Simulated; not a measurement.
BaTiO3, carrier doping

Base system: BaTiO$_{3}$ (space group Amm2, No. 38; a = 3.950 Å, b = 5.657 Å, c = 5.678 Å).

Carriers are added at fixed cell with a uniform background, and the atoms are relaxed: with holes the crystal stays polar (Amm2), while in both electron-doped cells the polar distortion vanishes (Cmmm); the Fermi–Dirac width is that of 300 K.

The values are results of PBEsol, spin-orbit coupling left out, not measurements.

Candidates:
(a) holes 2.0×10^21 cm⁻³
(b) electrons 5.0×10^21 cm⁻³
(c) electrons 1.0×10^22 cm⁻³

Notes on the quantities. Fermi level from band edge: Fermi level relative to the doped band's edge (positive inside the band; to 0.05 eV).

Task: Order them by Fermi level from band edge, highest first.

Result: (c) electrons 1.0×10^22 cm⁻³ (+0.70 eV), (b) electrons 5.0×10^21 cm⁻³ (+0.40 eV), (a) holes 2.0×10^21 cm⁻³ (+0.10 eV)

Carriers are added with a uniform compensating background; total energy and stress of such cells depend on the potential's zero and are not compared; many-body gap narrowing is missing at this level. Stability against distortions was not tested. The final runs are not spin-polarised. This is not the structure that BaTiO3 has at room temperature and ambient pressure.
